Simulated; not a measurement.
## fcc Al (1 1 1) on wurtzite GaN (0 0 1) (film strained to the substrate, faces as cut)

A periodic stack without vacuum, fcc Al (1 1 1) on wurtzite GaN (0 0 1) (film strained to the substrate, faces as cut): substrate slab Ga18N18, film Al16, surface cells [[-1, 1], [-1, -2]] and [[0, -2], [2, 0]], film strained by -2.5 and -2.5 %, faces Ga/N and Al/Al as cut (like faces can put a slab off its formula). The GaN is cut inside its Ga–N bilayers, so each outermost Ga or N atom keeps one bond to the slab, where the usual cut between bilayers leaves three; this is a hypothetical termination, and the contacts below rest on it.

The start was prepared with a machine-learned potential, and the result is one local minimum, with the in-plane cell held and forces under 0.04 eV/Å; the film can end far from its bulk form.

Computed with PBE (plane waves to 420 eV, PAW). No spin–orbit coupling; the runs are not spin-polarised; PBE gaps are too small against experiment. Its k-point mesh 6×6×1, Fermi–Dirac width 0.05 eV.

- interface area = 26.9 Å²
- period = 25.69 Å
- gaps between the outermost planes at the two interfaces = 0.64 and 2.25 Å
- Al–N contacts across the interfaces within 1.22 times the sum of covalent radii = 9, mean 1.89 Å
- Al–Ga contacts across the interfaces within 1.22 times the sum of covalent radii = 7, mean 2.78 Å
- estimate of the barrier = withheld, since the two interfaces are unlike

```
CELL_PARAMETERS angstrom
      5.57456    -0.00001     0.00603
     -2.78729     4.82770     0.01317
      0.95714    -1.79095    25.68760
ATOMIC_POSITIONS crystal
  Ga 0.02299 0.41122 0.04216
  Ga 0.35167 0.01471 0.04096
  Ga 0.66116 0.69532 0.04054
  Ga 0.34543 0.41146 0.14374
  Ga 0.67818 0.07844 0.14394
  Ga 0.01141 0.74661 0.14434
  N  0.01130 0.40373 0.11937
  N  0.34479 0.06939 0.11897
  N  0.67869 0.73672 0.11874
  N  0.34501 0.43888 0.22085
  N  0.67828 0.10568 0.22091
  N  0.01162 0.77284 0.22113
  Ga 0.01155 0.44787 0.24612
  Ga 0.34531 0.11484 0.24625
  Ga 0.67808 0.78135 0.24612
  Ga 0.34559 0.48459 0.34799
  Ga 0.67852 0.14993 0.34843
  Ga 0.01124 0.81748 0.34833
  N  0.01137 0.47501 0.32306
  N  0.34534 0.14168 0.32313
  N  0.67863 0.80859 0.32287
  N  0.34592 0.51222 0.42461
  N  0.67860 0.17619 0.42542
  N  0.01118 0.84519 0.42528
  Ga 0.01307 0.52027 0.44987
  Ga 0.34594 0.18923 0.44984
  Ga 0.67665 0.85065 0.45128
  Ga 0.33691 0.55206 0.55561
  Ga 0.67710 0.22254 0.55074
  Ga 0.02127 0.89257 0.55078
  N  0.01274 0.54739 0.52624
  N  0.34762 0.21936 0.52632
  N  0.67605 0.87520 0.52918
  N  0.25209 0.53161 0.63122
  N  0.69808 0.25969 0.62621
  N  0.06855 0.94168 0.62724
  Al 0.95884 0.61510 0.65600
  Al 0.48488 0.67394 0.68728
  Al 0.95160 0.17457 0.65610
  Al 0.40257 0.12947 0.67037
  Al 0.33602 0.37453 0.76778
  Al 0.84679 0.38594 0.75835
  Al 0.33277 0.88909 0.76595
  Al 0.84456 0.88741 0.76388
  Al 0.67031 0.08452 0.85387
  Al 0.17172 0.08142 0.85841
  Al 0.67228 0.58286 0.85641
  Al 0.16482 0.58075 0.85514
  Al 0.00066 0.78493 0.95294
  Al 0.50205 0.78565 0.94755
  Al 0.99890 0.28017 0.94416
  Al 0.50398 0.29045 0.95294
```
